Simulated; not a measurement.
**Question.** Name crystals whose logarithmic mean phonon energy lies between 13.4 and 21 meV and whose electron-phonon coupling λ lies between 0.22 and 0.34, by PBEsol, DFPT electron-phonon coupling, linearised Boltzmann equation.

**Answer.** Many crystals can fit; among those computed here:
- ZrAg (P4/nmm): 14.3 meV, 0.27
- NiSi₂ (Fm-3m): 19.2 meV, 0.27
- ScPd3 (Pm-3m): 14.0 meV, 0.24
- ScGe (Cmcm): 20 meV, 0.24
- TiRe (Pm-3m): 19.9 meV, 0.30

Metals; harmonic phonons. Halving the electron mesh moves these values by up to 5 %; q meshes are mostly untested. Some of the runs warned that the eigensolver left states short of its tolerance. Spin-orbit coupling is left out.

Formula and space group known from diffraction (Crystallography Open Database), not checked to be the room-temperature form: ScPd3 (Pm-3m), TiRe (Pm-3m), ZrAg (P4/nmm). Treated as nonmagnetic (a ferromagnetic start lost its moment, other orders weren't tried): NiSi2 (Fm-3m). The missing spin-orbit coupling matters most for TiRe (Pm-3m).
